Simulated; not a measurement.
Starting geometry of a relaxation of a model of amorphous Si24O51W, as a machine-learned potential (CHGNet) left it. It is a model cell: composition and starting density were chosen by hand, and all elements were melted together.

```
CELL_PARAMETERS angstrom
     10.45806     0.00000     0.00000
      0.00000    10.45806     0.00000
      0.00000     0.00000    10.45806
ATOMIC_POSITIONS crystal
  Si 0.69928 0.06783 0.15955
  Si 0.06287 0.24155 0.42818
  Si 0.43149 0.12318 0.74269
  Si 0.58873 0.68067 0.91224
  Si 0.56984 0.24260 0.33825
  Si 0.20564 0.90941 0.04284
  Si 0.94445 0.54109 0.16568
  Si 0.30638 0.29055 0.97415
  Si 0.32110 0.15851 0.47023
  Si 0.83190 0.30889 0.03719
  Si 0.06110 0.86601 0.77549
  Si 0.56199 0.44189 0.08930
  Si 0.19605 0.13026 0.21341
  Si 0.48967 0.67291 0.64625
  Si 0.68299 0.23484 0.60958
  Si 0.02986 0.38052 0.85627
  Si 0.10924 0.73098 0.25529
  Si 0.83099 0.85651 0.33163
  Si 0.72533 0.51498 0.57494
  Si 0.89710 0.03117 0.57227
  Si 0.69695 0.59341 0.30608
  Si 0.50205 0.94840 0.96963
  Si 0.89040 0.65086 0.90784
  Si 0.00578 0.46539 0.58030
  O  0.37322 0.56755 0.61038
  O  0.72112 0.74530 0.34183
  O  0.91500 0.28226 0.90408
  O  0.98744 0.37430 0.45500
  O  0.42614 0.37126 0.02731
  O  0.57820 0.81459 0.98999
  O  0.41711 0.78459 0.55720
  O  0.17705 0.77696 0.12186
  O  0.71760 0.38115 0.65515
  O  0.17076 0.36198 0.92519
  O  0.08503 0.22028 0.27565
  O  0.60169 0.04623 0.03906
  O  0.60173 0.10302 0.27606
  O  0.78817 0.12171 0.63859
  O  0.73957 0.65533 0.87294
  O  0.13300 0.01149 0.13592
  O  0.53139 0.55773 0.97882
  O  0.97419 0.52640 0.86756
  O  0.14413 0.91706 0.89816
  O  0.56529 0.34453 0.22464
  O  0.55604 0.20080 0.69149
  O  0.48834 0.71284 0.79435
  O  0.21211 0.74041 0.37687
  O  0.67556 0.24755 0.45445
  O  0.83944 0.54211 0.27564
  O  0.66483 0.50678 0.43209
  O  0.98442 0.97057 0.68841
  O  0.27059 0.20573 0.10105
  O  0.16570 0.79638 0.67755
  O  0.83728 0.92345 0.47470
  O  0.08163 0.57879 0.23065
  O  0.94147 0.39761 0.10889
  O  0.35339 0.08684 0.60798
  O  0.80240 0.17716 0.11534
  O  0.04022 0.36962 0.69952
  O  0.98800 0.11862 0.48341
  O  0.47914 0.99550 0.82097
  O  0.78751 0.95013 0.21411
  O  0.20035 0.25199 0.50168
  O  0.43703 0.24691 0.42001
  O  0.87691 0.55514 0.58771
  O  0.95519 0.76971 0.83238
  O  0.97734 0.80506 0.29804
  O  0.35916 0.93539 0.03481
  O  0.12457 0.56496 0.55802
  O  0.90968 0.65577 0.06291
  O  0.59432 0.57062 0.19434
  O  0.69861 0.38648 0.01960
  O  0.34819 0.20739 0.84540
  O  0.27899 0.07564 0.33957
  O  0.63710 0.63221 0.62728
  W  0.24963 0.69658 0.55062
```

Level of theory: PBE, scalar-relativistic without spin-orbit coupling (plane waves to 420 eV, PAW). Sampling: the zone centre alone; Fermi-Dirac width 0.02 eV; no spin polarisation. The cell is held.

Neighbours within Si-Si 2.60 Å, Si-O 1.92 Å, Si-W 2.74 Å, O-O 1.58 Å, O-W 2.51 Å, W-W 3.04 Å count as bonded. Two cations that share two anions don't count as bonded, nor two that share one unless they lie closer than Si-Si 2.38 Å, Si-W 2.66 Å, W-W 2.95 Å.

What does the relaxation do?

The energy falls by 7 meV/atom in 10 steps, and the largest force component goes from 2.59 to 0.026 eV/Å. Self-consistency was reached. Stress components of up to 2.5 GPa stay. Mean coordination at one set of cut-offs (metal atoms count anions alone where O, N, F or Cl are present): Si 4.04 to 4.04, O 2.00 to 2.00, W 5.00 to 5.00.

Which 12 atoms move most, and how (Å, apart from the cell's own change and a common shift)?


```json
[
 {"atom": "O25", "dx": "-0.30", "dy": "0.01", "dz": "0.25"},
 {"atom": "O75", "dx": "-0.23", "dy": "-0.27", "dz": "0.12"},
 {"atom": "Si14", "dx": "-0.17", "dy": "-0.11", "dz": "0.11"},
 {"atom": "O31", "dx": "-0.12", "dy": "-0.16", "dz": "-0.01"},
 {"atom": "O69", "dx": "-0.14", "dy": "0.08", "dz": "-0.01"},
 {"atom": "O63", "dx": "0.04", "dy": "0.12", "dz": "-0.05"},
 {"atom": "O39", "dx": "0.02", "dy": "0.12", "dz": "-0.06"},
 {"atom": "O41", "dx": "0.09", "dy": "-0.03", "dz": "-0.09"},
 {"atom": "W76", "dx": "-0.13", "dy": "-0.01", "dz": "0.03"},
 {"atom": "O66", "dx": "0.09", "dy": "-0.02", "dz": "0.07"},
 {"atom": "O60", "dx": "0.10", "dy": "0.00", "dz": "0.04"},
 {"atom": "O44", "dx": "0.09", "dy": "-0.03", "dz": "-0.05"}
]
```
